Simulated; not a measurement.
Base system: HgTe in the zinc blende structure (space group F-43m, No. 216; a = 6.510 Å). Axes: x, y, z lie along the cube axes.

The values are results of an electronic-structure code, PBEsol, PAW, cutoff 420 eV, without spin-orbit coupling, not measurements.

For the base:

| Item | Result |
|---|---|
| Pressure | 0.0 GPa |

It is then changed as follows: uniaxial strain ε_zz = −1.00 %, all other strain components held at zero, atoms relaxed at fixed cell.

**Question.** What does the calculation give for the valley order after the change?

**Answer.** The valley order (the lowest conduction-band minima on the path, energy above the highest filled level at Γ, named in the base's zone) is Γ 0.03 eV; L 0.66 eV (all four L valleys stay equivalent under this strain).

**Question.** How does this affect the pressure?

**Answer.** The pressure (mean of the normal stresses, compression positive) goes from zero to 0.4 GPa.

With Hg and Te present, leaving out spin-orbit coupling can change the band edges. Whether these cells are dynamically stable was not tested. The final runs are not spin-polarised. Without spin-orbit coupling the base has no gap: its highest filled and lowest empty levels meet at Γ. The strain splits them by 0.03 eV at Γ, but this is not a gap: the split bands cross close to Γ along x and y, between the sampled k-points, so without spin-orbit coupling the strained cell is still a semimetal.
